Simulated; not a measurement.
Starting structure for a constructed model of the (100) surface of fcc Al, a pseudomorphic layer of Ga in the host's stacking (bottom of the slab: a bare face, its two planes held).

```
CELL_PARAMETERS angstrom
      2.85810     0.00000     0.00000
      0.00000     2.85810     0.00000
      0.00000     0.00000    28.00000
ATOMIC_POSITIONS crystal
  Al 0.50000 0.50000 0.29179
  Al 0.00000 0.00000 0.36396
  Al 0.50000 0.50000 0.43614
  Al 0.00000 0.00000 0.50832
  Al 0.50000 0.50000 0.58050
  Al 0.00000 0.00000 0.65268
  Ga 0.50000 0.50000 0.70821
```

These are PBE (plane waves to 420 eV, PAW) values and carry that method's errors.

Set-up: 7 atoms, 11.7 Å thick at the start; mesh 13x13x1; 0.1 eV smearing; dipole correction on; 2 atoms held, the rest relaxed; held to the start's symmetry, so lower structures may exist; no spin, no spin-orbit, no U. Held atoms (counted from 1): 1, 2.

Q: Which atoms move most when this structure relaxes, how far, and what energy is gained?

A: the energy falls by 0.45 eV. It is one candidate, not shown to be the stable structure of the face. Moves over a fifth of the largest (Å, atoms counted from 1):

| atom | Δx | Δy | Δz |
|---|---|---|---|
| Ga7 | 0.00 | 0.00 | 0.51 |

Path of the relaxation:

```json
[
 {"step": "1", "E − E_final (eV)": "0.453", "largest force component (eV/Å)": "1.827"},
 {"step": "2", "E − E_final (eV)": "0.153", "largest force component (eV/Å)": "0.952"},
 {"step": "3", "E − E_final (eV)": "0.007", "largest force component (eV/Å)": "0.118"},
 {"step": "4", "E − E_final (eV)": "0.000", "largest force component (eV/Å)": "0.035"},
 {"step": "5", "E − E_final (eV)": "0.000", "largest force component (eV/Å)": "0.002"}
]
```
